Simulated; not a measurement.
**Step by step: formation energy of GeSe (Pnma) from the elements**

Consider the formation energy of GeSe (Pnma) from the elements. Reaction: Se (P3₁21) + Ge (diamond) → GeSe (Pnma). The sign is products less reactants. The value is per atom of the solid.

GeSe (Pnma), 8 atoms in the cell. Conventional cell: a = 10.9526 Å, b = 3.8756 Å, c = 4.4343 Å, α = 90.00°, β = 90.00°, γ = 90.00°.

Setting: static, neutral cells (PAW) whose structures rest at the PBE+D3(BJ) level. The program runs with its default PAW set. Other levels take these structures, unless marked own geometry. The state moves with the level: Ge (diamond) is free of partly filled levels with r2SCAN+D4 (own geometry) but metallic or partly filled with PBE.

Total energies of the cells in eV, at zero smearing width. They compare only within one column; the weights balance every element.

| cell | atoms | weight | r2SCAN+D4 (own geometry) |
|---|---|---|---|
| GeSe (Pnma) | 8 | +1 | -39126.83789 |
| Se (P3₁21) | 3 | −4/3 | -16434.75280 |
| Ge (diamond) | 2 | −2 | -8606.03524 |

r2SCAN+D4 (own geometry): (-39126.83789) − 4/3 × (-16434.75280) − 2 × (-8606.03524) = -1.764 eV; dividing by 8 atoms gives -0.22 eV/atom.

What follows from the r2SCAN+D4 (own geometry) value: A formula unit of GeSe has 2 atoms, so it forms with -0.2205 × 2 = -0.441 eV, or -42.5 kJ/mol at 96.485 kJ/mol per eV.
